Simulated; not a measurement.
The parent structure is Gd in the hcp (Mg type) structure (space group P6_3/mmc, No. 194; ferromagnetic; relaxed with 0.1 eV smearing).

```
CELL_PARAMETERS angstrom
      3.65540     0.00000     0.00000
     -1.82770     3.16567     0.00000
      0.00000     0.00000     5.84848
ATOMIC_POSITIONS crystal
  Gd 0.33333 0.66667 0.75000
  Gd 0.66667 0.33333 0.25000
```

Cartesian axes are those of the cell as printed.

Method: plane-wave PAW DFT at the PBE level (unnamed code 420 eV), no spin-orbit coupling.

For the base:

| Item | Result |
|---|---|
| Shortest interatomic distance | 3.606 Å |

It is then changed as follows: uniaxial strain ε_xx = +0.91 %, all other strain components held at zero, atoms relaxed at fixed cell.

What happens to the energy relative to the base?

The energy increases by 0.5 meV/atom.

What does the calculation give for the stress after the change?

The stress (xx, yy, zz, yz, xz, xy; compression positive) comes out as (-0.6, -0.2, -0.1, 0.0, 0.0, 0.0) GPa.

What happens to the shortest interatomic distance?

The shortest interatomic distance rises by 0.005 Å to 3.611 Å.

Other magnetic orders, which the real material may have, were not ruled out. The state of the 4f shell was not checked for lower solutions. No phonon test of stability was made.
